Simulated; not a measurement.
C on the Si site + 1 H in silicon: one set of geometries, relaxed with PBE, evaluated (PAW, plane waves to 420 eV, 500 eV under r2SCAN) with PBE, r2SCAN.

Details: 64-site cell; 2×2×2 shifted k-points; start: the Si site; H at the bond centre; finite-size errors of tenths of an eV.

```csv
quantity,PBE,r2SCAN
host gap (eV),0.61,0.79
"neutral formation energy against graphite, H2 molecule in a box, silicon (eV)",2.11,2.21
largest moment on one atom at charge 0 (μB),0.14,0.17
```

PBE narrows the gap by 0.18 eV against r2SCAN, the highest level run.

The program is an electronic-structure code.
